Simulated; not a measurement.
BP under load (space group I-4m2), PBE with spin-orbit coupling, rigid bands. Condition of this run: biaxial stress in (001) of 8 GPa (compression positive) (the target of the relaxation). Band gap 0.95 eV, N_c = 2.86e19 cm⁻³ and N_v = 1.23e19 cm⁻³ at 300 K, conductivity masses along z (a = (0.00, 2.22, 2.28) Å; b = (2.22, 0.00, 2.28) Å; c = (2.22, 2.22, 0.00) Å) of 0.244 mₑ (electrons) and 0.285 mₑ (holes). Take k_BT = 0.02585 eV.

### Question
A film of it is 8 nm thick, with its normal along the direction named. Estimate the confinement energies in an infinite well.

### Answer
ħ²π²/(2m t²) = 0.376 eV·nm²/(m/mₑ × t²) gives 24.1 meV for electrons and 20.6 meV for holes, so the gap would widen to about 0.99 eV. Finite barriers and nonparabolic bands lower this, and with several valleys or bands the heaviest mass along the normal sets the lowest level, not this average.

### Question
What thermal injection velocity √(2k_BT/πm) limits a ballistic channel along the direction named?

### Answer
1.09e7 cm/s for electrons and 1.01e7 cm/s for holes, a ratio of √(m_h/m_e) = 1.08, for dilute carriers.

### Question
Find the intrinsic carrier density and the intrinsic Fermi level.

### Answer
n_i = √(N_c N_v) exp(−E_g/2k_BT) = 1.88e19 × exp(−18.37) = 2.0e11 cm⁻³. The level lies (k_BT/2) ln(N_v/N_c) = -11 meV from mid-gap (positive towards the conduction band). Each 0.1 eV added to the gap lowers n_i by a factor of 6.9.

Rigid bands with the computed gap; masses take one relaxation time for all states. Geometry: cell and atoms relaxed with PBEsol.
